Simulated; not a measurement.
The reference is CdF₂ in the fluorite structure (space group Fm-3m, No. 225).

```
CELL_PARAMETERS angstrom
      0.00000     2.74075     2.74075
      2.74075     0.00000     2.74075
      2.74075     2.74075     0.00000
ATOMIC_POSITIONS crystal
  Cd 0.00000 0.00000 0.00000
  F  0.25000 0.25000 0.25000
  F  0.75000 0.75000 0.75000
```

Cartesian axes are those of the cell as printed.

Computed with DFT with PBE, PAW potentials and a 420 eV plane-wave cutoff, no spin-orbit coupling.

One thing is altered: the cell is compressed by 2.50 % along z with no lateral relaxation, atoms relaxed at fixed cell.

Q: Predict the stress tensor and what it implies for the stiffness.

A: Stress of the strained cell less that of the base (GPa, compression positive):
```
   1.60    0.00    0.00
   0.00    1.60    0.00
   0.00    0.00    4.33
```

Then −Δσ_ii/ε with ε = -0.0250 gives secant stiffness values (nonlinear terms included at this strain): C33 ≈ 173 GPa, C13 ≈ 64 GPa and C23 ≈ 64 GPa.

As a check, the harmonic strain energy −½ V₀ Δσ:ε is 4.6 meV/atom; the computed energy rise is 4.6 meV/atom.

No phonon test of stability was made.
